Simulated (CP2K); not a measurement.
Predicting one run from its neighbours: the energy against the mesh, GaP (R3m, 2 atoms in the cell)

```
CELL_PARAMETERS angstrom
      3.86529     0.00000     0.00000
      1.93265     3.34744     0.00000
      1.93265     1.11581     3.15600
ATOMIC_POSITIONS crystal
  Ga 0.00528 0.00528 0.00528
  P  0.25000 0.25000 0.25000
```

Level of theory: PBE, GPW, DZVP-MOLOPT-SR-GTH basis, GTH-PBE potentials (GTH_POTENTIALS) (CP2K).

Base settings: CUTOFF = 600 Ry; REL_CUTOFF = 50 Ry; SMEAR/METHOD = FERMI_DIRAC; ELECTRONIC_TEMPERATURE = 232.09 K; KPOINTS/SCHEME = MONKHORST-PACK 4 4 4; GAMMA_CENTERED = T; XC_FUNCTIONAL = PBE; Ga/BASIS_SET = DZVP-MOLOPT-SR-GTH-q13; Ga/POTENTIAL = GTH-PBE-q13; P/BASIS_SET = DZVP-MOLOPT-SR-GTH-q5.

The last step of the ladder, which sets the zero, is KPOINTS/SCHEME = MONKHORST-PACK 15 15 15.

The starting cell has typed, rounded lattice constants, without a prior relaxation at this level. Its lattice was rescaled by up to half a per cent. One atom was moved a little off its site on purpose. Values carry the incompleteness of an atom-centred basis.

In a gapped crystal the sum over the mesh converges exponentially with the size of the supercell that the mesh stands for: ln(ΔF) = a + b·N.

```
KPOINTS/SCHEME        divisions along the first axis  F less the last step's (meV/atom)  ln of it
--------------------  ------------------------------  ---------------------------------  --------
MONKHORST-PACK 5 5 5                               5                              23.15     3.142
MONKHORST-PACK 6 6 6                               6                               8.21     2.105
MONKHORST-PACK 7 7 7                               7                               3.13     1.141
MONKHORST-PACK 8 8 8                               8                                  ?         ?
MONKHORST-PACK 9 9 9                               9                               0.53    -0.635
```

Task: Fit the line to the 4 rows given and predict the withheld one.

Result: Means: x̄ = 6.7500, ȳ = 1.4383. Σ(x − x̄)(y − ȳ) = -8.221 and Σ(x − x̄)² = 8.750, so b = -0.9395 and a = ȳ − b·x̄ = 7.7799; each further division cuts the miss by a factor of 2.6. The largest residual of the fitted rows is 0.062. At x = 8 the line gives 0.264, that is 1.30 meV/atom. The run gave 1.26 meV/atom, a miss of 0.04 meV/atom (3 %). The table is a window of a longer ladder. The rows were chosen because the form fits them, the withheld one included, so this shows the method and is no test of the form.

Left out of this page: 5 runs of the series outside the window shown, repeating another row's setting, or not comparable.
